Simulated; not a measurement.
Partial pair distribution functions of a relaxed model of amorphous Si$_{24}$O$_{48}$Al, broadened by 0.06 Å; density 2.22 g/cm³. Method: PBE, scalar-relativistic without spin-orbit coupling (plane waves to 420 eV, PAW). The usual formal charges leave 3 electrons over. The spin-polarized run ended without a moment, though the electron count is odd, and with no gap on its mesh.

It comes from a melt-quench run on a machine-learned potential (CHGNet), relaxed afterwards by DFT. O atoms were pushed apart under 1.9 Å during the dynamics, to hinder bonds among them. The hot cell started wider than the set density and was brought back towards it in steps. It is the lowest in DFT energy of 2 quenches. It is a model cell: composition and starting density were chosen by hand, and all elements were melted together. No dispersion term was used. Its density ended at the set value. Cooling (nominally 400 K/ps over its main leg) ran many orders faster than in experiment, which tends to leave more defects and strain. A cell of this size samples the disorder only roughly. The volume was held where the preparation left it, at a PBE pressure of 0.0 GPa. Stress components on the final sampling reach 1.8 GPa. On a 2×2×2 Γ-centred mesh force components of up to 0.13 eV/Å stay, since the relaxation ran on the zone centre alone.

```
r (Å)  g Si-O  g O-Al  g Si-Si  g O-O
-----  ------  ------  -------  -----
1.35     0.00    0.00     0.00   0.00
1.45     0.28    0.00     0.00   0.00
1.55     7.06    0.06     0.00   0.00
1.65    14.96    2.63     0.00   0.00
1.75     3.74    7.84     0.00   0.00
1.85     0.60    1.86     0.00   0.00
1.95     0.05    3.01     0.00   0.00
2.05     0.00    3.18     0.00   0.00
2.15     0.00    2.07     0.00   0.00
2.25     0.00    0.14     0.00   0.06
2.35     0.00    0.00     0.00   0.22
2.45     0.00    0.00     0.00   0.52
2.55     0.00    0.00     0.00   3.11
2.65     0.00    0.00     0.01   6.19
2.75     0.04    0.31     0.22   3.97
2.85     0.16    1.47     1.14   1.20
2.95     0.20    0.45     3.56   0.49
3.05     0.42    0.50     4.42   0.37
3.15     0.51    1.18     4.29   0.49
3.25     0.55    0.29     1.75   0.54
3.35     0.54    0.96     0.11   0.53
3.45     0.87    0.51     0.00   0.52
3.55     1.15    0.13     0.00   0.57
3.65     1.34    1.10     0.01   0.52
3.75     1.56    1.25     0.15   0.43
3.85     1.44    0.24     0.43   0.49
3.95     1.47    0.74     0.32   0.61
4.05     1.81    1.60     0.43   0.91
4.15     2.06    2.16     0.79   0.90
4.25     1.86    1.59     0.64   0.75
4.35     1.15    1.86     0.72   0.85
4.45     0.73    1.64     1.15   0.82
4.55     0.54    0.90     1.20   0.98
4.65     0.70    1.08     0.82   1.21
4.75     0.71    0.16     1.01   1.31
4.85     0.63    0.05     1.36   1.41
4.95     0.70    0.67     1.31   1.45
5.05     0.86    1.19     1.63   1.47
5.15     0.86    0.52     1.78   1.47
```

Within 2.00 Å each Si has 3.96 O neighbours on average.
